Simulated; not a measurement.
## ZrC, response to strain

Start from ZrC in the rock salt structure (space group Fm-3m, No. 225; a = 4.669 Å; relaxed with 0.1 eV smearing). Axes: x, y, z lie along the cube axes.

Strains are applied to the cell and any free atomic positions relax; under biaxial strain the out-of-plane vector relaxes too.

Computed with PBEsol (plane waves to 420 eV, PAW, spin-orbit coupling left out).

Candidates:
(a) biaxial strain −1.00 %, plane normal [001], relaxed out of plane
(b) biaxial strain +1.00 %, plane normal [001], relaxed out of plane
(c) biaxial strain −3.00 %, plane normal [001], relaxed out of plane
(d) biaxial strain −2.00 %, plane normal [001], relaxed out of plane
(e) biaxial strain +3.00 %, plane normal [001], relaxed out of plane

Notes on the quantities. in-plane stress: mean in-plane stress (compression positive).

### Question
Order them by in-plane stress, highest first.

### Answer
(c) biaxial strain −3.00 %, plane normal [001], relaxed out of plane (+20.0 GPa), (d) biaxial strain −2.00 %, plane normal [001], relaxed out of plane (+12.5 GPa), (a) biaxial strain −1.00 %, plane normal [001], relaxed out of plane (+5.9 GPa), (b) biaxial strain +1.00 %, plane normal [001], relaxed out of plane (-5.3 GPa), (e) biaxial strain +3.00 %, plane normal [001], relaxed out of plane (-14.1 GPa)

Whether these cells are dynamically stable was not tested. The final runs are not spin-polarised.

The program is a quantum-chemistry and plane-wave code.
